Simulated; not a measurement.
O on the 1x1 (001) surface of tetragonal WSi2 (cut with top plane Si), one in a 2x2 cell, energies for each (41.7 Å²). Energies are against ½ O2(g), without zero-point or thermal terms; each row is named by its start. The relaxations kept the symmetry of the start, so O could move up or down but not sideways, and a site needn't be a true minimum.

All values below come from PBE (plane waves to 420 eV, PAW).

### Question
Which site binds most strongly?
(A) top Si
(B) over W at depth 1.3 Å
(C) bridge Si-Si (span 3.2 Å)

### Answer
C, bridge Si-Si (span 3.2 Å). Adsorption energies: bridge Si-Si (span 3.2 Å) -2.75 eV; top Si -2.45 eV; over W at depth 1.3 Å -2.24 eV.
